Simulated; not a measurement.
**Effect of biaxial strain −1.19 %, plane normal [111], relaxed out of plane on Pd**

Consider Pd in the fcc (Cu type) structure (space group Fm-3m, No. 225; a = 3.943 Å). Axes: x, y, z lie along the cube axes.

The change: biaxial strain −1.19 %, plane normal [111], relaxed out of plane (Cartesian); in-plane vectors clamped, the third vector and the atoms free.

Computed with PBE (PAW, without spin-orbit coupling). Γ-centred 20×20×20 mesh, Fermi–Dirac width 0.05 eV.

| quantity | base | changed | shift |
|---|---|---|---|
| volume per atom | 15.32 Å³ | 15.14 Å³ | -0.18 Å³ |
| shortest interatomic distance | 2.788 Å | 2.755 Å | -0.033 Å |
| energy relative to the base (free energy F) | 0 meV/atom | +3.7 meV/atom | +3.7 meV/atom |
| pressure (mean of the normal stresses, compression positive) | 0.0 GPa | 2.2 GPa | +2.2 GPa |
| band gap | zero | zero | – |
| out-of-plane strain (rough) | – | +1.19 % | – |
| mean in-plane stress (compression positive) (rough) | – | +3.3 GPa | – |

Without a gap, meshes like the base's 20×20×20 leave anisotropic stresses uncertain by several tenths of a GPa, and small strain energies with them. Stability against distortions was not tested. All final runs are without spin polarisation.
